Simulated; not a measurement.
## A computed series for Ge: alloy series

Start from Ge in the diamond structure (space group Fd-3m, No. 227).

```yaml
crystal:
  lattice:
    - [0.00000, 2.83720, 2.83720]
    - [2.83720, 0.00000, 2.83720]
    - [2.83720, 2.83720, 0.00000]
  atoms:
    - { symbol: Ge, position: [0.50000, 0.50000, 0.50000] }
    - { symbol: Ge, position: [0.75000, 0.75000, 0.75000] }
```

The other end (x = 1) is Cd in the diamond structure (space group Fd-3m, No. 227; a hypothetical phase, not in the database extracts checked): 34.63 Å³/atom, gap zero; this end may not be an ambient phase.

Cd replaces a fraction x of Ge; each row is one arrangement (x, atoms in the cell, starting space group or random), fully relaxed.

The values are results of r2SCAN, without spin-orbit coupling, not measurements.

Notes on the quantities. deviation of the volume from the linear: Vegard-type) interpolation.

| variant | deviation of the volume from the linear | density |
|---|---|---|
| base | – | 5.28 g/cm³ |
| x(Cd) = 0.25, 4 atoms, P-4m2 | -3.0 % | 5.48 g/cm³ |
| x(Cd) = 0.625, 8 atoms, Pmm2 | -6.2 % | 5.71 g/cm³ |
| x(Cd) = 0.833, 6 atoms, Imm2 | -25.7 % | 7.24 g/cm³ |

These are small ordered cells, not random alloys; other orderings at the same x differ. Whether these cells are dynamically stable was not tested. All final runs are without spin polarisation. Under x(Cd) = 0.25, 4 atoms, P-4m2, x(Cd) = 0.625, 8 atoms, Pmm2 and x(Cd) = 0.833, 6 atoms, Imm2 the cell changed shape so far that it is another structure.
